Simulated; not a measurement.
AlB2-type MgB2, treated with LC-ωPBE (PAW).

Numerical settings: plane-wave cutoff 460 eV, 12×12×8 k mesh (along the axes of the cell as run), Fermi–Dirac smearing 0.05 eV, scalar-relativistic PAW data made under PBE.

Computed at the level's own relaxed cell.

Problem. Predict the lattice constant a and c axis length.

Solution. 
lattice constant a: 3.061 Å
c axis length: 3.472 Å

Measured, for comparison: lattice constant a 3.083 Å, lattice parameter c 3.521 Å (300 K, no zero-point or thermal correction; as tabulated in Loa et al. (2002), arXiv:cond-mat/0206051). Computed (rounded) less measured: lattice constant a -0.7 %, lattice parameter c -1.4 %. A static lattice is as a rule a little smaller and stiffer than an uncorrected measurement, which narrows the difference in the lattice constant a, lattice parameter c and would widen misses of the other sign.

Cost on a shared machine: about 40 core-minutes (a rough figure).
